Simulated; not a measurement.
Structure of amorphous Si30N40 (periodic cell):

```yaml
crystal:
  lattice:
    - [9.37394, 0.27917, 0.12719]
    - [0.27917, 9.13731, 0.10985]
    - [0.12719, 0.10985, 8.86542]
  atoms:
    - { symbol: Si, position: [0.89526, 0.40676, 0.77419] }
    - { symbol: Si, position: [0.71493, 0.24634, 0.58697] }
    - { symbol: Si, position: [0.82977, 0.44089, 0.11988] }
    - { symbol: Si, position: [0.06667, 0.87904, 0.90222] }
    - { symbol: Si, position: [0.30172, 0.62867, 0.84423] }
    - { symbol: Si, position: [0.83173, 0.06236, 0.36303] }
    - { symbol: Si, position: [0.19667, 0.36415, 0.67886] }
    - { symbol: Si, position: [0.87266, 0.95798, 0.66768] }
    - { symbol: Si, position: [0.04139, 0.66252, 0.67412] }
    - { symbol: Si, position: [0.28679, 0.40866, 0.11875] }
    - { symbol: Si, position: [0.08939, 0.67022, 0.12933] }
    - { symbol: Si, position: [0.70018, 0.79088, 0.45826] }
    - { symbol: Si, position: [0.05041, 0.82496, 0.41935] }
    - { symbol: Si, position: [0.57847, 0.26445, 0.22033] }
    - { symbol: Si, position: [0.81252, 0.93687, 0.13203] }
    - { symbol: Si, position: [0.50581, 0.02798, 0.01508] }
    - { symbol: Si, position: [0.39505, 0.73289, 0.53083] }
    - { symbol: Si, position: [0.43914, 0.15073, 0.69941] }
    - { symbol: Si, position: [0.02884, 0.23493, 0.21339] }
    - { symbol: Si, position: [0.87298, 0.50156, 0.44038] }
    - { symbol: Si, position: [0.83158, 0.68923, 0.93235] }
    - { symbol: Si, position: [0.56240, 0.56668, 0.33041] }
    - { symbol: Si, position: [0.54177, 0.57829, 0.03581] }
    - { symbol: Si, position: [0.29341, 0.21535, 0.40128] }
    - { symbol: Si, position: [0.68410, 0.22887, 0.87165] }
    - { symbol: Si, position: [0.19069, 0.98672, 0.16418] }
    - { symbol: Si, position: [0.50059, 0.85569, 0.23388] }
    - { symbol: Si, position: [0.57477, 0.81791, 0.77609] }
    - { symbol: Si, position: [0.15219, 0.20872, 0.90369] }
    - { symbol: Si, position: [0.24483, 0.54991, 0.41411] }
    - { symbol: N, position: [0.38993, 0.50312, 0.97115] }
    - { symbol: N, position: [0.88685, 0.86644, 0.96626] }
    - { symbol: N, position: [0.79635, 0.36245, 0.93846] }
    - { symbol: N, position: [0.22297, 0.74526, 0.46992] }
    - { symbol: N, position: [0.63175, 0.92737, 0.11600] }
    - { symbol: N, position: [0.38823, 0.11754, 0.52582] }
    - { symbol: N, position: [0.90858, 0.60529, 0.09251] }
    - { symbol: N, position: [0.98589, 0.64522, 0.48554] }
    - { symbol: N, position: [0.39639, 0.30291, 0.25014] }
    - { symbol: N, position: [0.83017, 0.38720, 0.59160] }
    - { symbol: N, position: [0.50280, 0.99532, 0.82540] }
    - { symbol: N, position: [0.91092, 0.59248, 0.78652] }
    - { symbol: N, position: [0.42175, 0.73041, 0.72523] }
    - { symbol: N, position: [0.20105, 0.37266, 0.48477] }
    - { symbol: N, position: [0.19651, 0.55164, 0.71702] }
    - { symbol: N, position: [0.16093, 0.12522, 0.29962] }
    - { symbol: N, position: [0.42661, 0.55209, 0.46009] }
    - { symbol: N, position: [0.64504, 0.68539, 0.91381] }
    - { symbol: N, position: [0.14039, 0.31220, 0.06523] }
    - { symbol: N, position: [0.68742, 0.19156, 0.39748] }
    - { symbol: N, position: [0.13346, 0.03258, 0.97456] }
    - { symbol: N, position: [0.04695, 0.29698, 0.76970] }
    - { symbol: N, position: [0.71729, 0.60757, 0.41003] }
    - { symbol: N, position: [0.80058, 0.87986, 0.32292] }
    - { symbol: N, position: [0.19934, 0.54545, 0.22525] }
    - { symbol: N, position: [0.72237, 0.84329, 0.64424] }
    - { symbol: N, position: [0.49426, 0.67789, 0.18829] }
    - { symbol: N, position: [0.03139, 0.84912, 0.71884] }
    - { symbol: N, position: [0.17380, 0.72686, 0.96056] }
    - { symbol: N, position: [0.37286, 0.96679, 0.14264] }
    - { symbol: N, position: [0.08559, 0.83866, 0.22367] }
    - { symbol: N, position: [0.51878, 0.83634, 0.42855] }
    - { symbol: N, position: [0.91917, 0.38065, 0.28488] }
    - { symbol: N, position: [0.95710, 0.99839, 0.49568] }
    - { symbol: N, position: [0.63941, 0.44522, 0.17623] }
    - { symbol: N, position: [0.79689, 0.12146, 0.73604] }
    - { symbol: N, position: [0.30175, 0.24463, 0.79585] }
    - { symbol: N, position: [0.57462, 0.27804, 0.71477] }
    - { symbol: N, position: [0.58043, 0.19556, 0.03469] }
    - { symbol: N, position: [0.89234, 0.10560, 0.17947] }
```

Methods: PBE, scalar-relativistic without spin-orbit coupling; r2SCAN, scalar-relativistic without spin-orbit coupling. Neutral PBE cell, which sets geometry, pressure and energy: sampling: a 2×2×2 Γ-centred mesh; Fermi-Dirac width 0.02 eV; no spin polarisation.

The cell was made by melting and quenching with the CHGNet potential and then relaxed with DFT. N atoms were pushed apart under 1.9 Å during the dynamics, to hinder bonds among them. The hot cell started wider than the set density and was brought back towards it in steps. It is the lowest in DFT energy of 2 quenches. It is a model cell: composition and starting density were chosen by hand, and all elements were melted together. No dispersion term was used. Its density started from a set value of 3.08 and ended at 3.07 g/cm³. The quench (nominally 300 K/ps over its main leg) was far faster than any real one, so the model tends to hold more defects than a real film. A cell of this size samples the disorder only roughly. Volume and shape were free in the relaxation.

Problem. Give the pressure, the energy against reference phases and the spacing of the highest filled and lowest empty levels.

Solution. 
The pressure on a 2×2×2 Γ-centred mesh is 0.11 GPa, the largest force and stress component on that mesh (the relaxation ran on the zone centre alone) is 0.19 eV/Å and 0.1 GPa and the energy relative to beta Si3N4 (lowest mix at this level among the phases computed, not always the ambient ones) is 0.324 eV/atom. The level gap on a 2×2×2 Γ-centred mesh (PBE) comes out as 2.23 eV. The level gap at the zone centre (PBE) comes out as 2.23 eV. The level gap at the zone centre (r2SCAN) is 2.68 eV and the distance between the nearest levels spread over more than a fifth of the atoms or a third of the atoms of their main element (six at least) (PBE, zone centre) is 2.80 eV.

Problem. At PBE and the zone centre, how localised are the states just below and above the Fermi level (participation number: the atoms over which a state spreads)?

Solution. The highest filled state is spread over 3.4 atoms' worth, largest on N36, with weights by element (charge in smoothed Voronoi cells) N 0.88, Si 0.12. The lowest empty state is spread over 16.6 atoms' worth, largest on Si14, with weights by element (charge in smoothed Voronoi cells) Si 0.52, N 0.48.

At PBE the levels at the filled edge of the gap are localised (band-tail or defect states), and the nearest spread-out levels lie 2.8 eV apart at the zone centre.

Neighbours within Si-Si 2.60 Å, Si-N 2.10 Å, N-N 1.70 Å count as bonded. Two cations that share two anions don't count as bonded, nor two that share one unless they lie closer than Si-Si 2.38 Å.

Added carriers, by the program with PBE, scalar-relativistic without spin-orbit coupling on the zone centre alone. Charged cells keep the cell fixed and stand in a uniform background, with no image correction, at a width of 0.01 eV; where the count is odd the moment is locked at 1 μB, unless the neutral cell bore moments. Each starts from the undistorted neutral geometry alone. PBE's self-interaction favours spread-out carriers, so it can miss traps that a hybrid finds.

Problem. What happens at PBE when the cell takes an extra electron and the atoms relax?

Solution. Relaxation lowers the charged cell by 0.61 eV. The largest moves are N50 0.44 Å, Si14 0.22 Å, N69 0.22 Å, Si2 0.21 Å. The level that holds the added charge spreads over 5.1 atoms' worth, most on Si14 (weight 0.39): a localised (trapped) carrier, which neighbours of that atom can share. Bonds broken: Si14-N50. Made neutral again at that geometry, the cell lies +0.91 eV from the neutral start.

Problem. What happens at PBE when the cell takes a hole and the atoms relax?

Solution. Relaxation lowers the charged cell by 0.22 eV. The largest moves are N36 0.11 Å, Si18 0.09 Å, N67 0.07 Å, Si24 0.06 Å. The level that was emptied spreads over 3.6 atoms' worth, most on N36 (weight 0.50): a localised (trapped) carrier, which neighbours of that atom can share. No bond crosses its cut-off with a change of over 0.15 Å. Made neutral again at that geometry, the cell lies +0.41 eV from the neutral start.

A PBE run started with 1 μB on atoms that lack a bond or may hold spare charge lost its moments; other starts weren't tried.
